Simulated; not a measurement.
TaSe2 (P6₃/mmc, No. 194), treated with LDA (plane waves, PAW).

Rigid layers of the crystal as relaxed at this level are moved apart or together:

| run | k mesh | layer repeat (Å) | energy against free layers (meV/Å²) | gap on the mesh (eV) |
|---|---|---|---|---|
| 1 | 12×12×4 | 6.05 | -18.21 | 0.000 |
| 2 | 12×12×4 | 6.2 | -18.12 | 0.000 |
| 3 | 12×12×4 | 6.35 | -17.04 | 0.000 |
| 4 | 12×12×4 | 6.55 | -14.87 | 0.000 |
| 5 | 12×12×4 | 6.85 | -11.10 | 0.000 |
| 6 | 12×12×4 | 7.35 | -5.88 | 0.000 |
| 7 | 12×12×2 | 8.35 | -1.21 | 0.000 |
| 8 | 12×12×2 | 10.35 | -0.03 | 0.000 |

The lowest energy of these points lies at a layer repeat of 6.05 Å. This is the shortest repeat that was run, so the energies alone don't bracket the minimum.

Spin–orbit coupling is not included.
